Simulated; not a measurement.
Start of a relaxation of fcc Al (0 0 1) on zinc-blende GaAs (1 1 1) (film strained to the substrate, started from cuts of the bulks and a machine-learned relaxation; slabs As12Ga12 and Al30, which can lie off the formulas), prepared with a machine-learned potential:

```
CELL_PARAMETERS angstrom
     10.74914     0.00000    -0.00250
      0.76779     3.98958    -0.00225
      2.93731    -0.23482    25.33881
ATOMIC_POSITIONS crystal
  As 0.11829 0.31326 0.07641
  As 0.78675 0.97310 0.07600
  As 0.45227 0.62074 0.07525
  As 0.85978 0.42366 0.20853
  As 0.52618 0.08872 0.20863
  As 0.19324 0.75735 0.20936
  As 0.60091 0.54064 0.33901
  As 0.26635 0.20918 0.34331
  As 0.93530 0.87896 0.34041
  As 0.35058 0.66045 0.47701
  As 0.00295 0.36945 0.47853
  As 0.67827 0.98844 0.47118
  Ga 0.35080 0.18219 0.04226
  Ga 0.01596 0.86958 0.04326
  Ga 0.68348 0.52070 0.04280
  Ga 0.09177 0.30934 0.17631
  Ga 0.75757 0.97767 0.17607
  Ga 0.42462 0.64321 0.17600
  Ga 0.83276 0.43176 0.30750
  Ga 0.49698 0.09668 0.30788
  Ga 0.16693 0.76153 0.30871
  Ga 0.57658 0.55167 0.43564
  Ga 0.24183 0.23562 0.44077
  Ga 0.90716 0.89161 0.43723
  Al 0.01455 0.14405 0.64102
  Al 0.21694 0.53531 0.64054
  Al 0.41394 0.93587 0.63823
  Al 0.61631 0.34794 0.64102
  Al 0.81990 0.73747 0.63768
  Al 0.03956 0.62817 0.56497
  Al 0.23128 0.01913 0.56408
  Al 0.43036 0.43073 0.56416
  Al 0.63561 0.85683 0.56647
  Al 0.84105 0.23439 0.56212
  Al 0.97242 0.15479 0.79698
  Al 0.17344 0.55708 0.79716
  Al 0.37302 0.95485 0.79627
  Al 0.57259 0.35307 0.79746
  Al 0.77391 0.75624 0.79622
  Al 0.99461 0.65074 0.71821
  Al 0.19507 0.04842 0.71811
  Al 0.39501 0.44928 0.71723
  Al 0.59515 0.85101 0.71826
  Al 0.79457 0.25019 0.71724
  Al 0.92685 0.16382 0.95130
  Al 0.13233 0.57389 0.95239
  Al 0.32953 0.96628 0.94708
  Al 0.53032 0.35832 0.95552
  Al 0.73143 0.76574 0.94805
  Al 0.95393 0.65890 0.87589
  Al 0.14781 0.06642 0.87582
  Al 0.35407 0.45841 0.87381
  Al 0.55112 0.85521 0.87637
  Al 0.74962 0.26222 0.87353
```

Level of theory: PBE (plane waves to 420 eV, PAW). No spin–orbit coupling; the runs are not spin-polarised. Its k-point mesh 3×7×1, Fermi–Dirac width 0.05 eV.

Held fixed: cell quantities a, b, gamma; free forces relaxed under 0.04 eV/Å.

Problem. What does it relax into, and how much energy is released?

Solution. The energy falls by 0.289 eV, and the end has space group P1.

```
CELL_PARAMETERS angstrom
     10.74891     0.00011     0.06941
      0.76780     3.98958    -0.00478
      3.10682    -0.28338    25.58885
ATOMIC_POSITIONS crystal
  As 0.12419 0.32174 0.07898
  As 0.79028 0.98303 0.07955
  As 0.45693 0.64134 0.07957
  As 0.86133 0.43990 0.20954
  As 0.52749 0.09903 0.20973
  As 0.19456 0.76930 0.20977
  As 0.59849 0.55485 0.33934
  As 0.26503 0.22711 0.34069
  As 0.93257 0.89507 0.33920
  As 0.33564 0.68716 0.47709
  As 0.99797 0.35402 0.47606
  As 0.66853 0.01936 0.47251
  Ga 0.35844 0.19162 0.04288
  Ga 0.02372 0.87835 0.04275
  Ga 0.69033 0.53258 0.04380
  Ga 0.09375 0.32215 0.17676
  Ga 0.76000 0.99360 0.17712
  Ga 0.42665 0.65073 0.17711
  Ga 0.83121 0.44750 0.30665
  Ga 0.49723 0.10805 0.30691
  Ga 0.16506 0.77906 0.30708
  Ga 0.56874 0.57801 0.43648
  Ga 0.23449 0.24267 0.43870
  Ga 0.90169 0.89520 0.43630
  Al 0.01613 0.13915 0.64158
  Al 0.22059 0.53423 0.64185
  Al 0.41957 0.92602 0.63930
  Al 0.61890 0.31444 0.64109
  Al 0.82007 0.73088 0.63886
  Al 0.04614 0.62008 0.56494
  Al 0.23922 0.01927 0.56619
  Al 0.43903 0.42017 0.56414
  Al 0.64233 0.81170 0.56550
  Al 0.84384 0.22727 0.56381
  Al 0.97220 0.14771 0.79686
  Al 0.17190 0.54787 0.79673
  Al 0.37386 0.94294 0.79595
  Al 0.57272 0.33830 0.79679
  Al 0.77156 0.74521 0.79566
  Al 0.99435 0.63949 0.71799
  Al 0.19591 0.03568 0.71796
  Al 0.39606 0.43466 0.71728
  Al 0.59582 0.83304 0.71784
  Al 0.79519 0.24111 0.71706
  Al 0.92758 0.15642 0.95117
  Al 0.12505 0.57058 0.94988
  Al 0.32545 0.96761 0.94927
  Al 0.52533 0.35145 0.95199
  Al 0.72595 0.75239 0.94840
  Al 0.94905 0.65493 0.87435
  Al 0.14766 0.05473 0.87356
  Al 0.35052 0.44891 0.87300
  Al 0.54827 0.84785 0.87483
  Al 0.74901 0.25477 0.87287
```
